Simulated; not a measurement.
The starting structures come from a database of crystals and need not be the phases stable at ambient conditions.

By LDA and PBEsol, the system below comes out a metal.

```
Fe2Si
1.0
    3.81126     0.00000     0.00000
    1.90563     4.45257     0.00000
    1.90563     0.00000     1.90563
Fe Si
2 1
Direct
  0.33963   0.32074   0.00000
  0.66037   0.67926   0.00000
  0.00000   0.00000   0.00000
```

Space group of this cell: I4/mmm. The cell is taken as given; by PBEsol its mean pressure is -8.5 GPa.

Signs of the converged moments (0: under 0.4 μB), in the order of the atoms: + + 0.

The current runs along the normal of the first two printed vectors, the (110) plane. All runs by the program, plane waves and PAW, without spin-orbit coupling; the base is PBEsol.

```
run                                                      mean pressure (GPa)  G/A, both spins (10¹⁵ S/m²)
-------------------------------------------------------  -------------------  ---------------------------
base                                                                    -8.5                         0.85
all lengths scaled by 0.98                                               6.3                         0.92
all lengths scaled by 1.02                                             -19.2                            …
lda in place of pbesol                                                 -15.5                         0.89
lengths across the current scaled by 0.98, ions clamped                  0.9                            …
lengths across the current scaled by 1.02, ions clamped                -16.0                         0.86
lengths along the current scaled by 0.97, ions clamped                  -1.4                         0.86
lengths along the current scaled by 1.03, ions clamped                 -14.0                         0.86
```

Problem. Some entries are withheld; supply them.

Solution. 
- all lengths scaled by 1.02, G/A, both spins (10¹⁵ S/m²): 0.87
- lengths across the current scaled by 0.98, ions clamped, G/A, both spins (10¹⁵ S/m²): 0.90
